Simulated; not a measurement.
Start of a relaxation of fcc Rh (1 1 1) on zinc-blende InP (1 1 1) (film strained to the substrate, started from cuts of the bulks and a machine-learned relaxation; slabs In12P12 and Rh35, which can lie off the formulas), prepared with a machine-learned potential:

```
CELL_PARAMETERS angstrom
      7.29948     0.00000     0.01339
      3.64974     6.32153    -0.00820
      2.48044     1.69467    24.02000
ATOMIC_POSITIONS crystal
  In 0.76602 0.50762 0.05782
  In 0.31329 0.25732 0.04899
  In 0.98504 0.03152 0.05964
  In 0.61803 0.24272 0.19918
  In 0.29567 0.92786 0.18794
  In 0.97529 0.57747 0.18723
  In 0.63285 0.85493 0.33424
  In 0.26308 0.56915 0.33310
  In 0.92745 0.19878 0.33162
  In 0.57662 0.49398 0.48004
  In 0.23746 0.20263 0.44870
  In 0.93083 0.83396 0.49424
  P  0.60221 0.27571 0.09575
  P  0.40426 0.84440 0.02490
  P  0.99264 0.70434 0.02540
  P  0.63261 0.88556 0.22618
  P  0.28158 0.59274 0.22526
  P  0.94987 0.24296 0.22334
  P  0.60024 0.52804 0.36968
  P  0.27203 0.20508 0.34635
  P  0.93094 0.86437 0.37957
  P  0.50906 0.18279 0.51785
  P  0.29316 0.86734 0.51622
  P  0.92996 0.42285 0.51956
  Rh 0.53926 0.69217 0.58253
  Rh 0.09275 0.84684 0.59184
  Rh 0.67230 0.97640 0.59323
  Rh 0.23690 0.14206 0.57140
  Rh 0.80398 0.26807 0.58864
  Rh 0.38205 0.42227 0.58607
  Rh 0.95891 0.56383 0.59383
  Rh 0.98639 0.29013 0.67987
  Rh 0.55112 0.44538 0.67881
  Rh 0.12933 0.58413 0.68426
  Rh 0.69480 0.72116 0.68396
  Rh 0.27505 0.87544 0.67825
  Rh 0.83726 0.01392 0.68398
  Rh 0.40311 0.16067 0.67935
  Rh 0.43833 0.89598 0.77258
  Rh 0.01324 0.03408 0.77244
  Rh 0.57691 0.18408 0.77074
  Rh 0.15209 0.31910 0.77195
  Rh 0.72408 0.46065 0.77196
  Rh 0.29635 0.61507 0.77175
  Rh 0.86845 0.75023 0.77336
  Rh 0.89711 0.48342 0.86164
  Rh 0.46288 0.63132 0.86367
  Rh 0.03647 0.77340 0.86559
  Rh 0.61479 0.91862 0.86249
  Rh 0.17820 0.05410 0.86414
  Rh 0.75298 0.20023 0.86352
  Rh 0.32556 0.34997 0.86071
  Rh 0.35354 0.08590 0.95151
  Rh 0.91789 0.22922 0.95519
  Rh 0.50364 0.36536 0.95438
  Rh 0.06986 0.49728 0.95478
  Rh 0.63864 0.65392 0.95295
  Rh 0.21020 0.79105 0.96214
  Rh 0.77657 0.94470 0.95898
```

Calculation: PBE (plane waves to 420 eV, PAW). Scalar-relativistic, without spin–orbit coupling; the runs are not spin-polarised. Its k-point mesh 4×4×1, Fermi–Dirac width 0.05 eV.

Held fixed: cell quantities a, b, gamma; free forces relaxed under 0.04 eV/Å.

Question: What does it relax into, and how much energy is released?

Answer: The energy falls by 1.858 eV, and the end has space group P1.

```
CELL_PARAMETERS angstrom
      7.29626    -0.00139    -0.21713
      3.64748     6.32056    -0.16985
      1.71977     1.51900    24.40454
ATOMIC_POSITIONS crystal
  In 0.87008 0.46999 0.05055
  In 0.40694 0.28093 0.03697
  In 0.01913 0.00559 0.09550
  In 0.54927 0.22079 0.20449
  In 0.21796 0.88581 0.20052
  In 0.89248 0.53492 0.17849
  In 0.58199 0.82441 0.33308
  In 0.21140 0.54400 0.33644
  In 0.86684 0.18378 0.34064
  In 0.55828 0.48652 0.48948
  In 0.23423 0.15715 0.44509
  In 0.88808 0.81582 0.49636
  P  0.61768 0.31378 0.10668
  P  0.45005 0.85704 0.01792
  P  0.03962 0.78483 0.01365
  P  0.57021 0.85839 0.22628
  P  0.20151 0.55138 0.23127
  P  0.88210 0.21449 0.23675
  P  0.54754 0.51318 0.38096
  P  0.22589 0.17850 0.34599
  P  0.88226 0.84058 0.38594
  P  0.44645 0.19160 0.52242
  P  0.27015 0.87879 0.52239
  P  0.95849 0.36369 0.52172
  Rh 0.51406 0.69620 0.58878
  Rh 0.07338 0.84161 0.58944
  Rh 0.65800 0.98266 0.59013
  Rh 0.22231 0.13135 0.58433
  Rh 0.78894 0.27231 0.58862
  Rh 0.36311 0.42316 0.58896
  Rh 0.93333 0.56586 0.58976
  Rh 0.98018 0.30097 0.68083
  Rh 0.55230 0.44510 0.68057
  Rh 0.12484 0.58544 0.68063
  Rh 0.69333 0.73093 0.68060
  Rh 0.26747 0.87260 0.68075
  Rh 0.83899 0.01704 0.68054
  Rh 0.40801 0.16133 0.68095
  Rh 0.45261 0.90447 0.76917
  Rh 0.02692 0.04536 0.76934
  Rh 0.59879 0.18816 0.76971
  Rh 0.17050 0.33019 0.76962
  Rh 0.73956 0.47528 0.76936
  Rh 0.30988 0.61892 0.76940
  Rh 0.88171 0.75883 0.76930
  Rh 0.93180 0.50087 0.85957
  Rh 0.49906 0.64826 0.85781
  Rh 0.06847 0.78864 0.85785
  Rh 0.64173 0.92916 0.85769
  Rh 0.21118 0.07699 0.85895
  Rh 0.78921 0.21728 0.85729
  Rh 0.35412 0.36628 0.85829
  Rh 0.40353 0.09984 0.94786
  Rh 0.96536 0.25100 0.95028
  Rh 0.55167 0.38658 0.94415
  Rh 0.11674 0.52572 0.95530
  Rh 0.68822 0.67035 0.95147
  Rh 0.26286 0.81765 0.95190
  Rh 0.82043 0.97191 0.94650
```
